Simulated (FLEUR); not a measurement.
A self-consistent single point of FeAl (P4mm, 2 atoms in the cell) with FLEUR.

Level of theory: LDA (Perdew-Zunger), all-electron FLAPW (FLEUR), scalar-relativistic valence run with FLEUR, without spin polarisation (jspins = 1). The energy and forces are those of the non-magnetic state; a ferromagnetic one, which LDA can favour for FeAl, was not tried.

```xyz
2
Lattice="2.9187 0.0000 0.0000 0.0000 2.9187 0.0000 0.0000 0.0000 2.9187" Properties=species:S:1:pos:R:3 pbc="T T T"
Al     1.4594     1.4594     1.5094
Fe     0.0000     0.0000     0.0000
```

Reference input (self-consistent single point, DFT, LDA (Perdew-Zunger), all-electron FLAPW (FLEUR), scalar-relativistic valence): Kmax = 4 1/bohr; GmaxXC = 20 1/bohr; xcFunctional = pz; jspins = 1; l_soc = F; mode = hist; fermiSmearingEnergy = 0.00367493 Htr; mesh (inpgen div1-3) = 5 5 5; inpgen gamma flag = false; Gmax = 20 1/bohr; numbands = 0; maxIterBroyd = 40. This run's input differs from it in these lines:

```diff
@@ -15,3 +15,3 @@
 &exco xctyp='pz' /
-&kpt div1=5 div2=5 div3=5 /
+&kpt div1=21 div2=21 div3=21 gamma=t bz_integration='tetra' /
 &end /
@@ -35,3 +35,3 @@
    <cell>
-      <bzIntegration valenceElectrons="27.0" mode="hist" fermiSmearingEnergy="0.00367493">
+      <bzIntegration valenceElectrons="27.0" mode="tetra" fermiSmearingEnergy="0.0001">
          <kPointListSelection listName="default-1"/>
```

Output (repeated stretches shortened):

```
 Iteration:     1   Distance:      15.00566972 me/bohr^3
 Iteration:     2   Distance:      12.50221120 me/bohr^3
 Iteration:     3   Distance:      10.41898294 me/bohr^3
 Iteration:     4   Distance:       2.62562910 me/bohr^3
 Iteration:     5   Distance:       2.80279769 me/bohr^3
   [... 51 lines left out ...]
 Iteration:    57   Distance:       0.00173390 me/bohr^3
 Iteration:    58   Distance:       0.00173317 me/bohr^3
 Iteration:    59   Distance:       0.00173277 me/bohr^3
 Iteration:    60   Distance:       0.00172920 me/bohr^3
 Run finished successfully
 Stop message:
   all done

[file out, last iteration]
             iter=     60
[...]
          total density-effective poten   -2.3903506080E+03
          total charge density-energy d   -7.1401837142E+01
 Updated energy parameters for spin:           1
[...]
 fermi energy and band-weighting factors:

[...]
FERMIE:
   [... lines left out ...]
          first approx. to ef    (T=0)  :   0.341493 htr   (energy of the highest occ. eigenvalue)
 Direct bandgap for spin            1 :    1.6400198208739170E-003  Htr
   [... lines left out ...]
 ---->    total energy=                    -1512.5222836522 htr
 ---->    (input%tkb*entropy) TS=              0.0000000000 htr
 ---->    free energy=                     -1512.5222836522 htr
      extrapolation for T->0
 ---->    total electron energy=           -1512.5222836522 htr
 ***** TOTAL FORCES ON ATOMS *****
 TOTAL FORCE FOR ATOM TYPE=  1  X=  2.758   Y=  2.758   Z= -2.663
                       FX_TOT= 0.000000 FY_TOT= 0.000000 FZ_TOT=-0.005954
 TOTAL FORCE FOR ATOM TYPE=  2  X=  0.000   Y=  0.000   Z=  0.000
                       FX_TOT= 0.000000 FY_TOT= 0.000000 FZ_TOT= 0.005966
No new postions, force convergence required= 0.00001; max force distance= 0.00000
---->    distance of charge densities for spin  1                 it=   60:     0.001729 me/bohr**3
GENERALIZED ANDERSON MIXING: alpha=   0.05000 History-length=20
     ******* it= 60  is completed********
```

The run ended unconverged after 60 iterations. 

The starting cell has typed, rounded lattice constants, without a prior relaxation at this level. Its lattice was rescaled by up to half a per cent. One atom was moved a little off its site on purpose. Values depend on the basis (sphere radii, cutoffs, local orbitals), which need not be converged.

Cost on one core of a shared machine: roughly 20 min.
